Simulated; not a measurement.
```yaml
crystal:
  lattice:
    - [3.76767, -0.00779, -0.00779]
    - [-0.00779, 3.76767, -0.00779]
    - [-0.00779, -0.00779, 3.76767]
  atoms:
    - { symbol: La, position: [0.50000, 0.50000, 0.50000] }
    - { symbol: Al, position: [0.00000, 0.00000, 0.00000] }
    - { symbol: O, position: [0.00000, 0.50000, 0.00000] }
    - { symbol: O, position: [0.50000, 0.00000, 0.00000] }
    - { symbol: O, position: [0.00000, 0.00000, 0.50000] }
```

Calculation: PBEsol with spin-orbit coupling, rigid bands (plane waves, PAW). Condition of this run: uniaxial stress along [111] of 2 GPa (compression positive) (the target of the relaxation). Cell: cubic perovskite phase, without the octahedral tilts of the room-temperature crystal; cell and atoms relaxed with PBEsol, then loaded as said.

### Question
Predict the hole conductivity mass (n e² τ/σ) at 300 K along the Cartesian axes. Is it higher or lower along [111] than across it?

### Answer
1.56 mₑ along x, y and z. It is lower along [111], the stress axis, than across it.

### Question
Predict the electron conductivity mass (n e² τ/σ) at 300 K along the Cartesian axes.

### Answer
0.57 mₑ.

### Question
And the band gap?

### Answer
3.43 eV at this level; semilocal functionals usually fall short of the measured gap.

Rigid bands, one relaxation time for all states, no polarons.
